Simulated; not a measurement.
Here is the system:

```xyz
5
Lattice="3.9755 0.0079 0.0000 0.0079 3.9755 0.0000 0.0000 0.0000 3.9659" Properties=species:S:1:pos:R:3 pbc="T T T"
Ba     1.9917     1.9917     1.9830
Ti     0.0000     0.0000     0.0000
O      1.9878     0.0040     0.0000
O      0.0040     1.9878     0.0000
O      0.0000     0.0000     1.9830
```

Calculation: PBEsol with spin-orbit coupling, rigid bands (plane waves, PAW). Condition of this run: uniaxial stress along [110] of -1 GPa (compression positive) (the target of the relaxation). Cell: cell and atoms relaxed with PBEsol, then loaded as said.

### Question
Predict the hole conductivity mass (n e² τ/σ) at 300 K, by direction if it differs.

### Answer
1.96 (x), 1.96 (y), 1.77 (z) mₑ.

### Question
Predict the electron conductivity mass (n e² τ/σ) at 300 K, by direction if it differs.

### Answer
0.68 (x), 0.68 (y), 0.73 (z) mₑ.

### Question
And the band gap?

### Answer
1.79 eV at this level; semilocal functionals usually fall short of the measured gap.

Rigid bands, one relaxation time for all states, no polarons.

BaTiO3 under load (space group Cmmm) is not the form stable at room temperature and pressure; it is a metastable, high-pressure, high- or low-temperature or hypothetical form.
